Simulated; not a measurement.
# MgO, alloy series

The parent structure is MgO in the rock salt structure (space group Fm-3m, No. 225; a = 4.2537 Å).

The other end (x = 1) is CaO in the rock salt structure (space group Fm-3m, No. 225): 14.09 Å³/atom, gap 3.66 eV.

Ca replaces a fraction x of Mg; each row is one arrangement (x, atoms in the cell, starting space group or random), fully relaxed.

All numbers come from PBE, no spin-orbit coupling.

Notes on the quantities. bowing parameter b of this ordering: Eg = [1−x] Eg[0] + x Eg[1] − b x [1−x]; deviation of the volume from the linear: Vegard-type) interpolation.

| change | mixing energy | bowing parameter b of this ordering | deviation of the volume from the linear |
|---|---|---|---|
| x(Ca) = 0.25, 8 atoms, R-3m | +66 meV/atom | 0.6 eV | -0.4 % |
| x(Ca) = 0.25, 8 atoms, P4/mmm | +99 meV/atom | 3.8 eV | … |
| x(Ca) = 0.5, 8 atoms, I4_1/amd | +97 meV/atom | 0.4 eV | +1.2 % |
| x(Ca) = 0.5, 8 atoms, Pmmn | +83 meV/atom | -0.3 eV | +0.4 % |
| x(Ca) = 0.5, 4 atoms, R-3m | +82 meV/atom | -0.6 eV | -0.4 % |
| x(Ca) = 0.667, 6 atoms, Immm | +83 meV/atom | -0.7 eV | +0.6 % |
| x(Ca) = 0.75, 8 atoms, Pm-3m | +99 meV/atom | 2.9 eV | … |

Task: What belongs in the blanks?

Result: 
- x(Ca) = 0.25, 8 atoms, P4/mmm, deviation of the volume from the linear: +1.9 %
- x(Ca) = 0.75, 8 atoms, Pm-3m, deviation of the volume from the linear: +1.5 %

Each cell is one ordered arrangement of few atoms, which overstates ordering effects compared with a random alloy. Stability against distortions was not tested.
